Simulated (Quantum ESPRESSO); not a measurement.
Quick settings and what they miss: a (001) slab of Mg3Sb2 (cut from a parent of space group no. 164; 5 atoms in the cell)

Self-consistent single point.

```
Mg3Sb2
1.0
    4.65163     0.00000     0.00000
   -2.32581     4.02843     0.00000
    0.00000     0.00000    19.59200
Mg Sb
3 2
Direct
  0.00000   0.00000   0.64271
  0.33333   0.66667   0.40850
  0.66667   0.33333   0.50715
  0.33333   0.66667   0.55836
  0.66667   0.33333   0.35729
```

Level of theory: PBE, GBRV 1.5 ultrasoft (PBE) pseudopotentials (plane waves; Quantum ESPRESSO 7.5).

Base settings: ecutwfc = 40 Ry; ecutrho = 200 Ry; occupations = smearing; smearing = mp; degauss = 0.0099958 Ry; mixing_mode = local-TF; potentials = {Mg: mg_pbe_v1.4.uspp.F.UPF, Sb: sb_pbe_v1.4.uspp.F.UPF}; K_POINTS = automatic 4 4 1 0 0 0; tefield = true; dipfield = true; edir = 3; emaxpos = 0.97.

Tight run (finer mesh or higher cutoff; not a proven limit): ecutwfc: 40 Ry → 56 Ry; ecutrho: 200 Ry → 280 Ry; conv_thr: 1e-10 Ry → 7.3e-11 Ry; K_POINTS: automatic 4 4 1 0 0 0 → automatic 6 6 1 0 0 0. It gave Fermi level (on the code's own zero) 0.04 eV; largest force (vector length) 1.339 eV/Å.

Quick runs, as changes from the base:
- A: ecutwfc: 40 Ry → 20 Ry; ecutrho: 200 Ry → 100 Ry; smearing: mp → fd; degauss: 0.0099958 Ry → 0.036749 Ry
- B: ecutwfc: 40 Ry → 20 Ry; ecutrho: 200 Ry → 100 Ry; conv_thr: 1e-10 Ry → 7.3e-05 Ry; K_POINTS: automatic 4 4 1 0 0 0 → automatic 2 2 1 0 0 0
- C: ecutwfc: 40 Ry → 32 Ry; ecutrho: 200 Ry → 160 Ry; smearing: mp → fd; degauss: 0.0099958 Ry → 0.0147 Ry; conv_thr: 1e-10 Ry → 7.3e-05 Ry; K_POINTS: automatic 4 4 1 0 0 0 → automatic 6 6 1 0 0 0
- D: ecutwfc: 40 Ry → 24 Ry; ecutrho: 200 Ry → 120 Ry; degauss: 0.0099958 Ry → 0.019992 Ry; conv_thr: 1e-10 Ry → 7.3e-05 Ry; K_POINTS: automatic 4 4 1 0 0 0 → automatic 1 1 1 0 0 0
- E: smearing: mp → cold; degauss: 0.0099958 Ry → 0.036749 Ry; pseudopotentials: {Mg: mg_pbe_v1.4.uspp.F.UPF, Sb: sb_pbe_v1.4.uspp.F.UPF} → {Mg: mg_lda_v1.4.uspp.F.UPF, Sb: sb_lda_v1.4.uspp.F.UPF} [LDA (PZ)]

Energies are extrapolated to zero smearing width, which holds to low order in the width alone (under cold and Methfessel-Paxton smearing the free energy itself is taken).

Dashes: time of B, D, under 30 s; energy of E, another energy zero.

† marks runs with another functional, U, potentials or spin treatment: their distance from the tight run is not a convergence error alone.

The count of work is k-points × plane waves × bands × iterations; it is no time. Core times come from one kind of shared machine and are given to one figure; runs under 30 s give none.

The starting cell comes from a database of computed structures (which also holds hypothetical and non-ambient phases and stackings), without a prior relaxation at this level. The slab is cut from that crystal, and its faces are unrelaxed. Its lattice was rescaled in the plane by a random factor within 2.5 % of one. In the base run, forces exceed 1 eV/Å. Without a gap this mesh is coarse (it stands for a supercell whose shortest in-plane vector is 19 Å).

```tsv
run	energy less tight (meV/atom)	largest miss in a force vector (eV/Å)	count of work / tight	core time / tight (rough)
A	11406.8	0.505	0.092	0.1
B	11588.8	0.668	0.024	–
C	85.0	0.406	0.22	0.3
D	4795.2	1.556	0.011	–
E†	–	0.198	0.29	0.3
```

Among the runs at the tight run's level, the energy misses run from 85.0 to 11588.8 meV/atom.
